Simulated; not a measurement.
Subject: the energy of the reaction as written. Reaction: cell B → cell A. A negative value means that the right-hand side lies lower.

Cell A: a slab of composition In2Sb2 built on InSb (zinc blende, F-43m) (111), with 3 atoms on that crystal's sites, 4 atoms, hexagonal cell of 4.69 Å (19.1 Å²), symmetry P-3m1, 4.2 Å thick under 15 Å of vacuum, in-plane vectors held at the crystal's; planes from bottom to top: Sb | In | In | Sb, which isn't the stacking of zinc blende; a model cell; spin state with PBE: run without spin, k-point mesh 7×7×1.
```yaml
crystal:
  lattice:
    - [4.69222, 0.00000, 0.00000]
    - [-2.34611, 4.06358, 0.00000]
    - [0.00000, 0.00000, 18.90256]
  atoms:
    - { symbol: In, position: [0.33333, 0.66667, 0.44405] }
    - { symbol: Sb, position: [0.66667, 0.33333, 0.38890] }
    - { symbol: Sb, position: [0.33333, 0.66667, 0.61110] }
    - { symbol: In, position: [0.66667, 0.33333, 0.55595] }
```

Cell B: a stack of composition In2Sb2 on the in-plane vectors of InSb (zinc blende, F-43m) (110), bonded like a two-layer (110) cut of that crystal but strongly buckled, with In moved inwards and Sb outwards, 4 atoms, rectangular cell of 4.69 × 6.64 Å (31.1 Å²), symmetry Pmn2₁, 3.0 Å thick under 16 Å of vacuum, so it may be strained; planes from bottom to top: Sb | In | In | Sb; a model cell; spin state with PBE: run without spin, k-point mesh 7×5×1.
```yaml
crystal:
  lattice:
    - [4.69222, 0.00000, 0.00000]
    - [0.00000, 6.63579, 0.00000]
    - [0.00000, 0.00000, 18.96910]
  atoms:
    - { symbol: In, position: [0.00000, 0.96254, 0.48238] }
    - { symbol: Sb, position: [0.50000, 0.78746, 0.42133] }
    - { symbol: In, position: [0.50000, 0.46254, 0.51762] }
    - { symbol: Sb, position: [0.00000, 0.28746, 0.57867] }
```

All numbers come from an electronic-structure code, plane waves with PAW, the program's default PAW set, cutoff 420 eV, 500 eV for r2SCAN. The structures are at rest with PBE, within the held lattices; other levels are single points on them. Neutral cells; Fermi-Dirac smearing of at most 0.05 eV in the solids, energies taken to zero width. The lattices are those relaxed with PBE or held as stated, so at other levels the solids can be strained, which adds to the spread. A dispersion term (D3(BJ), or D4 for r2SCAN) was computed beside these levels and is taken off wherever the name lacks it. Nuclei at rest; no vibrational terms. Spin-orbit coupling is left out. Values are for these cell sizes. Cell A has symmetry P-3m1 and got no random move, so less symmetric positions, which may lie lower, weren't tried. Cell B has symmetry Pmn2₁ and got no random move, so less symmetric positions, which may lie lower, weren't tried.

Problem. Give the value at the level PBE.

Solution. -0.44 eV, for cell B → cell A.

Problem. What do the other levels give, and how wide is the spread?

Solution. 
```csv
Method,value (eV),less PBE
r2SCAN,-0.55,-0.11
```

The levels span 0.11 eV, from r2SCAN (-0.55) to PBE (-0.44).
